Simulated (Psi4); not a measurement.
Psi4 1.11, PBE0/def2-svp: Si(CF3)2(F)2 (FC(F)(F)[Si](F)(F)C(F)(F)F), 11 atoms. The geometry is a generated start, not checked to be a minimum at this level.

```yaml
task: energy
method: pbe0
basis: def2-svp
memory: 3 GB
maxiter: 100
keys_of_the_molecule_block: symmetry c1
scf_type: df (default)
diis_max_vecs: 10 (default)
e_convergence: 1e-06 (default)
d_convergence: 1e-06 (default)
dft_radial_points: 75 (default)
dft_spherical_points: 302 (default)
basis_functions: 158
grid_points: 235692
```

```xyz
11

F      1.6710     0.9902    -1.2908
C      1.6344     0.2227    -0.1927
F      1.9007     1.0295     0.8445
F      2.6634    -0.6316    -0.2868
Si    -0.0428    -0.7394     0.0055
F      0.0558    -1.6916     1.2672
F     -0.2460    -1.6903    -1.2433
C     -1.5992     0.4101     0.1891
F     -1.7724     1.2223    -0.8646
F     -2.7187    -0.3190     0.2991
F     -1.5462     1.1970     1.2728
```

With the defaults (diis = true, scf_initial_accelerator = adiis, damping_percentage = 0, guess = auto, which took SAD, soscf = false, soscf_start_convergence = 0.01) it converges in 8 SCF iterations. One run each on 2 threads, with these changes:
- guess = gwh
- guess = core
- guess = huckel
- diis = false, scf_initial_accelerator = none, damping_percentage = 60
- soscf = true
- guess = sadno
- guess = sapgau
- scf_initial_accelerator = ediis
- soscf = true, soscf_start_convergence = 0.1

### Question
Which runs fail or end elsewhere than the default run?

### Answer
No convergence: diis = false, scf_initial_accelerator = none, damping_percentage = 60 (the run ends without SCF convergence in 100 iterations). The rest reach the solution of the defaults.

```tsv
setting	SCF iterations	JK calls	end
soscf = true, soscf_start_convergence = 0.1	5	16	same solution
soscf = true	5	16	same solution
the defaults	8	9	same solution
scf_initial_accelerator = ediis	8	9	same solution
guess = sapgau	8	8	same solution
guess = sadno	10	10	same solution
guess = huckel	10	27	same solution
guess = gwh	12	12	same solution
guess = core	15	15	same solution
diis = false, scf_initial_accelerator = none, damping_percentage = 60	100	101	no convergence
```

An SOSCF iteration holds several JK calls; a Hückel guess adds calls on atoms.
